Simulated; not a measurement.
The parent structure is BN (space group P6_3/mmc, No. 194; layered, stacked along the Cartesian z axis).

```
CELL_PARAMETERS angstrom
      2.50046     0.00000     0.00000
     -1.25023     2.16546     0.00000
      0.00000     0.00000     6.41169
ATOMIC_POSITIONS crystal
  B  0.66667 0.33333 0.25000
  B  0.33333 0.66667 0.75000
  N  0.33333 0.66667 0.25000
  N  0.66667 0.33333 0.75000
```

Cartesian axes are those of the cell as printed.

Calculations: plane-wave PAW DFT at the PBEsol-D3(BJ) level (unnamed code 420 eV), no SOC.

Base values:

The band gap is 4.08 eV.

It is then changed as follows: uniaxial strain ε_xx = −0.60 %, all other strain components held at zero, atoms relaxed at fixed cell.

Q: Predict the new stress, band gap and energy relative to the base.

A: The stress (xx, yy, zz, yz, xz, xy; compression positive) amounts to (5.55, 1.32, 0.00, 0.00, 0.00, 0.00) GPa; the band gap decreases by 0.01 eV (4.08 eV → 4.07 eV); the energy rises by 0.9 meV/atom.

No phonon test of stability was made.
